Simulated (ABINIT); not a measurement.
Checking a run of ABINIT on Al₁₂Tc (Im-3, 13 atoms in the cell). The aim is a self-consistent single point with DFT, PBEsol, plane waves, norm-conserving pseudopotentials (PseudoDojo nc-sr-04 PBEsol standard).

Cell that was meant: a = 6.4482 Å, b = 6.4482 Å, c = 6.4482 Å, α = 109.47°, β = 109.47°, γ = 109.47°.

Part of the input:

```
ntypat 2
znucl 13 43
typat 1 1 1 1 1 1 1 1 1 1 1 1 2
xred
         2.6311792785    4.3351140947    0.0000000000
         4.4040594341    2.7001246179    7.0352387127
         2.6311792785    9.7353633306    0.0000000000
```

Output, abridged:

```
 Symmetries : space group R3 (#146); Bravais hR (rhombohedral)

 -outvars: echo values of preprocessed input variables --------
   [... lines left out ...]

 getcut: wavevector=  0.0000  0.0000  0.0000  ngfft=  72  72  72
         ecut(hartree)=     42.000   => boxcut(ratio)=   2.02536

12 -116133 2 -1 1876                          pspcod,pspxc,lmax,lloc,mmax
     nproj     2     2     2

12 -116133 2 -1 1474                          pspcod,pspxc,lmax,lloc,mmax
     nproj     2     2     2

   1.22469109E+03                                ecore*ucvol(ha*bohr**3)

_setup2: Arith. and geom. avg. npw (full set) are   18111.504   18111.489
--- !BeginCycle
solver: {iscf: 7, nstep: 100, nline: 4, wfoptalg: 0, }
tolerances: {tolvrs: 1.00E-12, }
...

     iter   Etot(hartree)      deltaE(h)  residm     vres2
 ETOT  1  -109.51133048226    -1.095E+02 5.200E-02 2.417E+03
 ETOT  2  -108.87681194062     6.345E-01 1.125E-02 1.335E+04
 ETOT  3  -109.91945623351    -1.043E+00 3.190E-03 8.231E+01
 ETOT  4  -109.91444190399     5.014E-03 1.440E-03 1.287E+02
 ETOT  5  -109.92101391128    -6.572E-03 8.198E-04 5.227E+01
   [... 7 lines left out ...]
 ETOT 13  -109.92487872639    -3.055E-12 1.829E-04 6.670E-10
 ETOT 14  -109.92487872639    -6.537E-13 1.850E-04 4.356E-11
 ETOT 15  -109.92487872639     1.663E-12 1.353E-04 9.801E-12
 ETOT 16  -109.92487872639    -1.279E-13 1.224E-04 3.408E-13
 At SCF step   16       vres2   =  3.41E-13 < tolvrs=  1.00E-12 =>converged.

 Cartesian components of stress tensor (hartree/bohr^3)
  sigma(1 1)= -3.01527943E-03  sigma(3 2)=  4.50700921E-04
  sigma(2 2)= -3.01527943E-03  sigma(3 1)=  4.50700921E-04
  sigma(3 3)= -3.01527943E-03  sigma(2 1)=  4.50700921E-04

 ----iterations are completed or convergence reached----

 reduced coordinates (array xred) for   13 atoms
       2.631179278500      4.335114094700      0.000000000000
       4.404059434100      2.700124617900      7.035238712700
       2.631179278500      9.735363330600      0.000000000000
       4.404059434100     -2.700124617900      7.035238712700
       0.000000000000      2.631179278500      4.335114094700
   [... lines left out ...]
 Fermi (or HOMO) energy (eV) =   7.93492   Average Vxc (eV)=  -9.96745
total_energy        : -1.09924878726388E+02
   [... lines left out ...]
total_energy_eV     : -2.99120807078768E+03
band_energy         : -4.88035397780517E+00
...

-Cartesian components of stress tensor (GPa)         [Pressure=  8.8713E+01 GPa]
- sigma(1 1)= -8.87125686E+01  sigma(3 2)=  1.32600767E+01
- sigma(2 2)= -8.87125686E+01  sigma(3 1)=  1.32600767E+01
- sigma(3 3)= -8.87125686E+01  sigma(2 1)=  1.32600767E+01

 Calculation completed.
```

Problem. Can these results be used? Check the input.

Solution. The run is not sound. The fault is fractional and Cartesian coordinates mixed up. Numbers meant as fractions of the cell vectors were read as lengths, or the reverse, so the atoms sit in the wrong places. To fix it, make label and numbers agree, by changing either. The run converged in 16 iterations without an error; against the sound input the free energy rises by 5.89 eV/atom, the pressure goes from 1.54 to 88.71 GPa and the largest force goes from 0.029 to 32.97 eV/Å.

The sound input it was made from differs as follows (other fixes are possible):
```diff
-xred
+xcart
```

With that input, the run converged in 12 iterations: free energy E − TS -3067.75 eV; Fermi level (on the code's own zero) 8.60 eV; pressure 1.54 GPa; largest force (vector length) 0.029 eV/Å (DFT, PBEsol, plane waves, norm-conserving pseudopotentials (PseudoDojo nc-sr-04 PBEsol standard)).

On the sound input: the starting cell comes from a database of computed structures (which also holds hypothetical and non-ambient phases and stackings), without a prior relaxation at this level. Its lattice was rescaled by a random factor within 2.5 % of one. Spin polarisation is off.
